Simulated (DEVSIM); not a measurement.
System: TiN/SiO2/p-Si capacitor, at 300 K.

```tsv
layer (left to right)	material	thickness (nm)	Na (cm⁻³)
1	SiO2	30.0	-
2	Si	620	8.5e17
```

Metal gate on the left, work function 4.7 eV. Fixed charge at the semiconductor interface 1.1e10 cm⁻² (in units of +e); no interface traps.

Constants are typed, rounded textbook-type inputs, not results; the design itself was drawn at random and stands for no fabricated device. Values at 300 K.

```csv
parameter,SiO2,Si
gap (eV),9,1.124
affinity (eV),0.9,4.05
permittivity,3.9,11.7
Nc (cm⁻³),-,2.86e19
Nv (cm⁻³),-,3.1e19
```

DEVSIM, 1D Poisson equation in equilibrium, Boltzmann statistics, complete ionisation; no quantum confinement or tunnelling. Metal contacts follow the ideal Schottky-Mott rule: no Fermi-level pinning, no interface dipoles.

The substrate doping was swept, all else fixed.

| substrate doping (cm^-3) | minimum of the low-frequency capacitance (μF/cm²) | flat-band voltage (V) |
|---|---|---|
| 4.2e16 | 0.0473 | -0.31 |
| 8.5e16 | 0.0549 | -0.33 |
| 1.7e17 | 0.0645 | -0.35 |
| 4.2e17 | 0.0764 | -0.38 |
| 8.5e17 | 0.0834 | -0.40 |
| 1.7e18 | … | -0.41 |

### Question
Some entries are withheld; supply them.

### Answer

- 1.7e18, minimum of the low-frequency capacitance (μF/cm²): 0.0902
